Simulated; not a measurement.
CsCl-type TlI (high-temperature phase), treated with r²SCAN0 (plane waves, PAW).

Run with plane-wave cutoff 520 eV, 6×6×6 k mesh, Fermi–Dirac smearing 0.01 eV, scalar-relativistic PAW data made under PBE.

Cell (relaxed at this level):

```cif
data_ITl
_chemical_formula_sum 'Tl1 I1'
_space_group_name_H-M_alt 'P 1'
_space_group_IT_number 1
_cell_length_a 4.24530
_cell_length_b 4.24530
_cell_length_c 4.24530
_cell_angle_alpha 90.000
_cell_angle_beta 90.000
_cell_angle_gamma 90.000
loop_
_space_group_symop_operation_xyz
  'x, y, z'
loop_
_atom_site_label
_atom_site_type_symbol
_atom_site_fract_x
_atom_site_fract_y
_atom_site_fract_z
_atom_site_occupancy
Tl1 Tl 0.00000 0.00000 0.00000 1
I1 I 0.50000 0.50000 0.50000 1
```

Task: Predict the smallest direct gap on the k points sampled, Γ–Γ gap and band gap.

Result: 
* **smallest direct gap on the k points sampled**: 3.60 eV
* **Γ–Γ gap**: 8.71 eV
* **band gap**: 3.27 eV (on the SCF k mesh)

Spin–orbit coupling is not included; with these elements it can move the gap by several tenths of an eV or more.

Static lattice: no zero-point or thermal effects.

The program is a first-principles code.
